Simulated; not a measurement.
## By hand: energy of one form of Sb over another

Subject: the energy of one form of Sb over another. The value is E(A) − E(B), in meV per atom.

A: Sb (I-43m), 4 atoms in the cell; this is a structure built by hand that this text hasn't matched to a measured one.
```xyz
4
Lattice="-3.3006 3.3006 3.3006 3.3006 -3.3006 3.3006 3.3006 3.3006 -3.3006" Properties=species:S:1:pos:R:3 pbc="T T T"
Sb     5.5783    -1.0228     1.0228
Sb    -2.2778     2.2778     2.2778
Sb     5.5783     1.0228    -1.0228
Sb     1.0228     1.0228     1.0228
```

B: Sb (R-3m), 2 atoms in the cell.
```yaml
crystal:
  lattice:
    - [-2.16203, 3.74474, 0.00000]
    - [-4.32406, 0.00000, 0.00000]
    - [-2.16203, 1.24825, 3.68326]
  atoms:
    - { symbol: Sb, position: [0.26387, 0.26387, 0.20838] }
    - { symbol: Sb, position: [0.73613, 0.73613, 0.79162] }
```

The program with PAW potentials; structures come from PBE+D3(BJ) relaxations, nuclei static, no net charge. The program runs with its default PAW set. Other levels take these structures. The lattices are those relaxed with PBE+D3(BJ), so at other levels the solids can be strained. A dispersion term (D3(BJ), or D4 for r2SCAN) was computed beside these levels and is taken off wherever the name lacks it. The runs are scalar-relativistic, without spin-orbit coupling. No phonons were computed, so the higher form may be unstable once its symmetry is let go.

Total energies of the cells in eV, at zero smearing width. They compare only within one column; the weights balance every element.

| cell | atoms | weight | r2SCAN |
|---|---|---|---|
| A: Sb (I-43m) | 4 | +1 | -25995.30707 |
| B: Sb (R-3m) | 2 | −2 | -12998.22837 |

r2SCAN: (-25995.30707) − 2 × (-12998.22837) = 1.150 eV; dividing by 4 atoms gives 287 meV/atom.

What follows from the r2SCAN value: Against the thermal energy at 300 K, k_BT = 25.9 meV, the difference of 287.4 meV per atom is 11 k_BT. To turn the order at 1000 K, where k_BT = 86.2 meV, the higher one would need 3.3 k_B per atom more entropy.
